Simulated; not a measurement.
AlN, pressure series

Consider AlN in the rock salt structure (space group Fm-3m, No. 225; a = 4.071 Å; a model cell, its experimental status unchecked).

Cell and atoms are relaxed at each pressure.

Method: PBE (PAW, scalar-relativistic without spin-orbit coupling).

```tsv
case	band gap	electron mass	density	smallest direct gap	width of the top valence band
base	4.44 eV	0.58 mₑ along k, 0.33 mₑ across (at X)	4.04 g/cm³	5.38 eV	3.85 eV
pressure −2 GPa	4.36 eV	0.57 mₑ along k, 0.33 mₑ across (at X)	4.00 g/cm³	5.27 eV	3.83 eV
pressure −1 GPa	4.40 eV	0.58 mₑ along k, 0.33 mₑ across (at X)	4.02 g/cm³	5.32 eV	3.84 eV
pressure 0.3 GPa	4.45 eV	0.58 mₑ along k, 0.33 mₑ across (at X)	4.04 g/cm³	5.40 eV	3.86 eV
pressure 0.7 GPa	4.46 eV	0.58 mₑ along k, 0.33 mₑ across (at X)	4.05 g/cm³	5.42 eV	3.86 eV
pressure 1.5 GPa	4.49 eV	0.58 mₑ along k, 0.33 mₑ across (at X)	4.06 g/cm³	5.46 eV	3.87 eV
pressure 3 GPa	4.55 eV	0.58 mₑ along k, 0.33 mₑ across (at X)	4.08 g/cm³	5.54 eV	3.88 eV
pressure 5 GPa	(withheld)	0.58 mₑ along k, 0.34 mₑ across (at X)	(withheld)	(withheld)	(withheld)
pressure 7.5 GPa	4.71 eV	0.58 mₑ along k, 0.34 mₑ across (at X)	4.15 g/cm³	5.78 eV	3.93 eV
pressure 10 GPa	4.79 eV	0.58 mₑ along k, 0.34 mₑ across (at X)	4.19 g/cm³	5.91 eV	3.95 eV
```

Question: What belongs in the blanks?

Answer: 
- pressure 5 GPa, band gap: 4.62 eV
- pressure 5 GPa, density: 4.11 g/cm³
- pressure 5 GPa, smallest direct gap: 5.65 eV
- pressure 5 GPa, width of the top valence band: 3.90 eV

Load acts through the strain it causes; cell and atoms are relaxed under it. Masses are band curvatures over ±0.01 Å⁻¹ around the edge. Along k means along the line from Γ to the band edge. Whether these cells are dynamically stable was not tested. No other phases were tried under pressure. The base started in Pnma and relaxed to Fm-3m at this level. This is not the structure that AlN has at room temperature and ambient pressure.
